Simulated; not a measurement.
Base system: BAs in the zinc blende structure (space group F-43m, No. 216; a = 4.809 Å). Axes: x, y, z lie along the cube axes.

Structures relaxed with PBE (PAW; 420 eV plane waves; without spin-orbit coupling).

Base:

Simulated powder pattern, Cu Kα, λ = 1.54184 Å (kinematic, ideal powder, no thermal factors, no anomalous dispersion; the 8 strongest lines at most, above 2 %, up to 2θ = 90°):

```json
[
 {"2θ (°)": "32.24", "I/Imax (%)": "100", "hkl": "(111)"},
 {"2θ (°)": "37.40", "I/Imax (%)": "40", "hkl": "(200)"},
 {"2θ (°)": "53.92", "I/Imax (%)": "40", "hkl": "(220)"},
 {"2θ (°)": "64.23", "I/Imax (%)": "40", "hkl": "(311)"},
 {"2θ (°)": "67.46", "I/Imax (%)": "9.6", "hkl": "(222)"},
 {"2θ (°)": "79.76", "I/Imax (%)": "6.3", "hkl": "(400)"},
 {"2θ (°)": "88.65", "I/Imax (%)": "17", "hkl": "(331)"}
]
```

After one change:

Simulated powder pattern, Cu Kα, λ = 1.54184 Å (kinematic, ideal powder, no thermal factors, no anomalous dispersion; the 8 strongest lines at most, above 2 %, up to 2θ = 90°):

```json
[
 {"2θ (°)": "32.21", "I/Imax (%)": "34"},
 {"2θ (°)": "32.36", "I/Imax (%)": "100"},
 {"2θ (°)": "37.50", "I/Imax (%)": "53"},
 {"2θ (°)": "53.97", "I/Imax (%)": "27"},
 {"2θ (°)": "54.17", "I/Imax (%)": "27"},
 {"2θ (°)": "64.26", "I/Imax (%)": "13"},
 {"2θ (°)": "64.44", "I/Imax (%)": "27"},
 {"2θ (°)": "64.53", "I/Imax (%)": "13"}
]
```

Problem. What was done to the base?
A) biaxial strain +1.67 %, plane normal [111], relaxed out of plane
B) biaxial strain −0.42 %, plane normal [111], relaxed out of plane
C) biaxial strain −1.67 %, plane normal [111], relaxed out of plane
D) biaxial strain −2.50 %, plane normal [111], relaxed out of plane

Solution. B, biaxial strain −0.42 %, plane normal [111], relaxed out of plane. Its volume per atom is 13.80 Å³ against 13.90 Å³, and its space group is R3m (No. 160).

Stability against distortions was not tested.
